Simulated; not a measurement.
Base system: BaS in the rock salt structure (space group Fm-3m, No. 225; a = 6.4288 Å). Axes: x, y, z lie along the cube axes.

All numbers come from PBE, no SOC.

Modification: uniaxial strain ε_zz = −2.50 %, all other strain components held at zero; the atoms relax in the strained cell.

Question: Predict the stress tensor and what it implies for the stiffness.

Answer: Stress of the strained cell less that of the base (GPa, compression positive):
```
   0.46    0.00    0.00
   0.00    0.46    0.00
   0.00    0.00    2.65
```

Then −Δσ_ii/ε with ε = -0.0250 gives secant stiffness values (nonlinear terms included at this strain): C33 ≈ 106 GPa, C13 ≈ 19 GPa and C23 ≈ 19 GPa.

As a check, the harmonic strain energy −½ V₀ Δσ:ε is 6.9 meV/atom; the computed energy rise is 6.5 meV/atom.

No phonon test of stability was made.
